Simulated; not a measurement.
We consider rutile IrO2, described by r²SCAN (plane waves, PAW).

Numerical settings: plane-wave cutoff 500 eV, 10×14×1 k mesh (along the axes of the cell as run), Fermi–Dirac smearing 0.05 eV, scalar-relativistic PAW data made under PBE.

Problem. What does this level give for the surface energy of the (100) face and work function of the (100) face?

Solution. 
* **surface energy of the (100) face**: 2.38 J/m²
* **work function of the (100) face**: 6.16 eV

The slab of 18 atoms is relaxed and unreconstructed.

Spin–orbit coupling is not included.

Static lattice: no zero-point or thermal effects.

It cost very roughly 30 core-minutes of CPU time.

The program is a first-principles code.
